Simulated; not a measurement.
System: chalcopyrite LiInTe2. Method: r²SCAN-D4 (plane waves, PAW).

Numerical settings: plane-wave cutoff 560 eV, 8×8×8 k mesh, Fermi–Dirac smearing 0.01 eV, scalar-relativistic PAW data made under PBE.

Computed at the level's own relaxed cell.

**Question.** Predict the bulk modulus, lattice constant a, pressure derivative B′ of the bulk modulus, lattice parameter c and equilibrium volume per atom.

**Answer.** 
- bulk modulus = 27.1 GPa
- lattice constant a = 6.454 Å
- pressure derivative B′ of the bulk modulus = 4.6
- lattice parameter c = 12.624 Å
- equilibrium volume per atom = 32.87 Å³/atom

Note: the bulk modulus comes from volumes at which shape and atoms were relaxed.

Spin–orbit coupling is not included.

Computing time: about 110 core-minutes (a rough figure).
